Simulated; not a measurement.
(AgCl)11/(AgBr)3 rock salt (110) superlattice on AgBr, space group Pmmm.

```xyz
28
Lattice="4.1295 0.0000 0.0000 0.0000 5.8400 0.0000 0.0000 0.0000 26.8321" Properties=species:S:1:pos:R:3 pbc="T T T"
Ag     0.0000     0.0000     0.0857
Cl     0.0000     2.9200     0.0410
Ag     2.0648     2.9200     1.9139
Cl     2.0648     0.0000     1.9488
Ag     0.0000     0.0000     3.8235
Cl     0.0000     2.9200     3.8023
Ag     2.0648     2.9200     5.6806
Cl     2.0648     0.0000     5.6938
Ag     0.0000     0.0000     7.5661
Cl     0.0000     2.9200     7.5601
Ag     2.0648     2.9200     9.4378
Cl     2.0648     0.0000     9.4378
Ag     0.0000     0.0000    11.3095
Cl     0.0000     2.9200    11.3154
Ag     2.0648     2.9200    13.1950
Cl     2.0648     0.0000    13.1817
Ag     0.0000     0.0000    15.0521
Cl     0.0000     2.9200    15.0733
Ag     2.0648     2.9200    16.9616
Cl     2.0648     0.0000    16.9268
Ag     0.0000     0.0000    18.7899
Cl     0.0000     2.9200    18.8346
Ag     2.0648     2.9200    20.7790
Br     2.0648     0.0000    20.7934
Ag     0.0000     0.0000    22.8538
Br     0.0000     2.9200    22.8538
Ag     2.0648     2.9200    24.9287
Br     2.0648     0.0000    24.9143
```

Calculation: PBE (plane waves to 420 eV, PAW). Scalar-relativistic, without spin–orbit coupling; PBE gaps are too small against experiment. Its k-point mesh 6×4×1, Fermi–Dirac width 0.01 eV.

Problem. List the levels next to the gap at Γ of this cell's own (folded) zone, from the top of the valence band (the table ends after a fixed count of bands, which can cut a degenerate set).

Solution. 
```json
[
 {"band": "v4", "E − E_v (eV)": "-0.197"},
 {"band": "v3", "E − E_v (eV)": "-0.152"},
 {"band": "v2", "E − E_v (eV)": "-0.066"},
 {"band": "v1", "E − E_v (eV)": "-0.042"},
 {"band": "c1", "E − E_v (eV)": "0.731"},
 {"band": "c2", "E − E_v (eV)": "1.399"},
 {"band": "c3", "E − E_v (eV)": "1.442"},
 {"band": "c4", "E − E_v (eV)": "2.076"}
]
```
